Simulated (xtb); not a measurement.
xtb 6.7.1, GFN1-xTB: Cd(SH)(hfac)(tmeda), 41 atoms. The geometry is a generated start, not checked to be a minimum at this level.

```
Property                  Result
-----------------  -------------
run flags                 --grad
method                  GFN1-xTB
--acc                1 (default)
--etemp (K)        300 (default)
basis functions              134
valence electrons            134
```

Charge 0 and multiplicity 1 are set for this test and not shown to be the ground state.

One run each on 1 thread. Values of broydamp tried: 0.02, 0.05, 0.1, 0.2, 0.4 (default), 0.6, 0.8, 1.

Problem. How does the count of SCC iterations change with broydamp, and where is it least?

Solution. Fewest SCC iterations, within one of each other: 0.4 (default) with 11, 0.6 with 12. The count rises to 20 at 0.02. All converge to one solution.

```tsv
broydamp	SCC iterations	end
0.02	20	same solution
0.05	19	same solution
0.1	16	same solution
0.2	13	same solution
0.4 (default)	11	same solution
0.6	12	same solution
0.8	13	same solution
1	14	same solution
```
